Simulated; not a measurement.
Defect: interstitial H in Al2ZnSe4 (I-4), charge state +1. Level of theory: PBE, PAW (plane waves to 420 eV).

Settings: 56 host sites, the relaxed PBE lattice, the Γ point alone, smearing 0.01 eV, spin-restricted, no image-charge correction. No zero-point or tunnelling terms. The charge state is imposed; whether it is stable for some Fermi level was not computed. Sites that were not tried may lie lower.

Barriers: single points on a 2×2×2 k-point mesh shifted by half a step at the bands' geometries.

The step: several atoms move together, H the farthest; the atom moves 2.76 Å along (0.32, -0.18, 0.17) of the unit cell; the moving atom starts with neighbours Se at 1.49 Å and ends with Se at 1.50 Å.

### Question
What is the computed migration barrier of this step (PBE, PAW)?

### Answer
0.67 eV forward and 0.34 eV backward. At the saddle the moving atom has neighbours Se at 1.48 Å. The saddle point's order was not checked.
